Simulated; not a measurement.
## Fault energy of cubic Ir on sliding a {111} slip plane along <110>

Cell of 9 layers at fixed height, atoms free along the normal alone. Materials are held in the type named, stable or not.

Level of theory: PBE (plane waves to 420 eV, PAW). No spin–orbit coupling.

```
slide (a/2<110>)   γ (mJ/m²)
----------------  ----------
0.1                      225
0.2                      670
0.3               (withheld)
0.4                     1190
```

Task: Some entries are withheld; supply them.

Result: 
- 0.3, γ (mJ/m²): 1015
